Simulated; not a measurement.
We look at the strain energy of Si, cell A over cell B. The value is E(A) − E(B), in meV per atom.

A: Si (distorted diamond, Imma), 2 atoms in the cell, strained: lattice held at the given values, k-point mesh 9×9×10 on the run's own vectors.
```xyz
2
Lattice="3.8207 0.0000 0.0000 1.8817 3.3252 0.0000 1.8244 1.0639 3.0791" Properties=species:S:1:pos:R:3 pbc="T T T"
Si     1.8900     1.1021     0.7632
Si    -0.0083    -0.0048     0.0066
```

B: Si (diamond, Fd-3m), 2 atoms in the cell, k-point mesh 10×10×10 on the run's own vectors.
```
Si
1.0
    0.00000     2.73499     2.73499
    2.73499     0.00000     2.73499
    2.73499     2.73499     0.00000
Si
2
Direct
  0.75000   0.75000   0.75000
  0.50000   0.50000   0.50000
```

Plane-wave PAW calculations with the program, its default PAW set, cutoff 420 eV, 500 eV for r2SCAN. The structures are at rest with PBE, within the held lattices; other levels are single points on them. HSE06 runs on coarser k-point meshes, mended by the PBE difference between the two meshes. Neutral cells; Fermi-Dirac smearing of at most 0.05 eV in the solids, energies taken to zero width. The lattices are those relaxed with PBE or held as stated, so at other levels the solids can be strained, which adds to the spread. A dispersion term (D3(BJ), or D4 for r2SCAN) was computed beside these levels and is taken off wherever the name lacks it. The PAW files were made for PBE and serve at the other functionals too. Space groups of crystals are read within 0.01 Å. No zero-point or thermal terms.

Question: What is the computed value (PBE)?

Answer: 17 meV/atom for A less B, so Si (diamond, Fd-3m) (B) lies lower.

Question: What do the other levels give, and how wide is the spread?

Answer: 
```tsv
Functional	value (meV/atom)	less PBE
r2SCAN	11	-6
HSE06	6	-11
```

The levels shown span 11 meV/atom, from HSE06 (6) to PBE (17).
